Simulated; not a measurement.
We look at the formation energy of NaP16 (P1) from the elements. Reaction: Na (bcc) + 16 P (black phosphorus) → NaP16 (P1). Negative: the products are lower in energy. The value is per atom of the solid.

NaP16 (P1), 17 atoms in the cell; this is a hypothetical cell, made by putting one Na between the layers of a black phosphorus supercell of 16 P and relaxing it, k-point mesh 6×5×4 on the run's own vectors.
```yaml
crystal:
  lattice:
    - [6.75133, -0.45451, 0.78131]
    - [-2.75285, 5.91569, 0.06766]
    - [1.24386, 0.47247, 8.88343]
  atoms:
    - { symbol: P, position: [0.81973, 0.16922, 0.51161] }
    - { symbol: P, position: [0.19025, 0.35400, 0.00505] }
    - { symbol: P, position: [0.17421, 0.09543, 0.17381] }
    - { symbol: P, position: [0.81362, 0.41539, 0.34434] }
    - { symbol: P, position: [0.81820, 0.16864, 0.98693] }
    - { symbol: P, position: [0.19650, 0.35684, 0.51833] }
    - { symbol: P, position: [0.18632, 0.10276, 0.69004] }
    - { symbol: P, position: [0.80315, 0.41199, 0.82729] }
    - { symbol: P, position: [0.79872, 0.65866, 0.51300] }
    - { symbol: P, position: [0.16874, 0.84318, 0.00659] }
    - { symbol: P, position: [0.17434, 0.59675, 0.17389] }
    - { symbol: P, position: [0.81365, 0.91668, 0.34443] }
    - { symbol: P, position: [0.79240, 0.65573, 0.99917] }
    - { symbol: P, position: [0.17139, 0.84430, 0.53026] }
    - { symbol: P, position: [0.18632, 0.60095, 0.69006] }
    - { symbol: P, position: [0.80321, 0.91006, 0.82733] }
    - { symbol: Na, position: [0.49446, 0.00640, 0.25841] }
```

Na (bcc, Im-3m), 1 atom in the cell, k-point mesh 20×20×20 on the run's own vectors. Conventional cell: a = b = c = 4.083 Å, α = β = γ = 90.00°.

P (black phosphorus, Cmce), 4 atoms in the cell, k-point mesh 10×8×10 on the run's own vectors. Conventional cell: a = 3.3227 Å, b = 10.1944 Å, c = 4.1607 Å, α = β = γ = 90.00°.

Computed with an electronic-structure code (plane waves, PAW), the program's default PAW set, cutoff 420 eV, 500 eV for r2SCAN. The structures are at rest with PBE+D3(BJ); other levels are single points on them. Neutral cells; Fermi-Dirac smearing of at most 0.10 eV in the solids, energies taken to zero width. The lattices are those relaxed with PBE+D3(BJ), so at other levels the solids can be strained, which adds to the spread. Larger cells are relaxed on a coarser mesh till forces fall under 0.03 eV/Å, which some starts already meet. A dispersion term (D3(BJ), or D4 for r2SCAN) was computed beside these levels and is taken off wherever the name lacks it. No zero-point or thermal terms. No structure search was made; lower ones may exist.

Problem. What is the computed value (PBE)?

Solution. -0.05 eV/atom, for Na (bcc) + 16 P (black phosphorus) → NaP16 (P1).

Problem. List the value at the remaining levels and say how far they part.

Solution. 
```csv
Method,value (eV/atom),less PBE
PBE+D3(BJ),-0.02,0.03
r2SCAN,-0.07,-0.02
```

The levels shown span 0.05 eV/atom, from r2SCAN (-0.07) to PBE+D3(BJ) (-0.02).

The program is a quantum-chemistry and plane-wave code.
